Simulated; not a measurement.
For Sr₂Sb (I4/mmm, No. 139), PBE-D3(BJ) (PAW) gives:

```
Quantity                      Value
-------------------  --------------
lattice parameter a         4.959 Å
lattice parameter c        17.649 Å
formation enthalpy   -0.893 eV/atom
```

Task: What does r²SCAN+rVV10 (PAW) give for the same quantities?

Result: 
- lattice constant a: 5.008 Å (rises by 1.0 %)
- lattice parameter c: 17.743 Å (increases by 0.5 %)
- formation enthalpy: -1.060 eV/atom (moves by -0.167 eV/atom)

Changes are worked out from the printed values.

Unless a cell is named, each level is at its own relaxed cell (PBE-D3(BJ) 36.17, r²SCAN+rVV10 37.08 Å³/atom).

Levels without +SOC leave out spin–orbit coupling, which shifts energies and cells of such heavy elements.

The program's density-functional and Hartree–Fock values are scalar-relativistic unless marked +SOC, with PAW data made under PBE.
